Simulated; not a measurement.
## Lattice parameter c of TaN (P-6m2, No. 187, 2 atoms in the cell; start mp-1459; a measured phase of this formula has another space group) at several levels of theory

No measured value is used here.

**Question.** Put these levels in order of the lattice parameter c that they give for TaN (P-6m2, No. 187, 2 atoms in the cell; start mp-1459; a measured phase of this formula has another space group), smallest first: LDA, PBE, PBE-D3(BJ).

**Answer.** LDA (2.851 Å), PBE-D3(BJ) (2.881 Å), PBE (2.898 Å)

Density-functional levels without +SOC have no spin–orbit coupling. PBE-D3(BJ), LDA, PBE: the relaxation could not lower the start's symmetry, so the cell can be a saddle point above a distorted one. The program's density-functional and Hartree–Fock values are scalar-relativistic unless marked +SOC, with PAW data made under PBE.

A start named mp-… is a Materials Project structure, which need not be a measured phase.
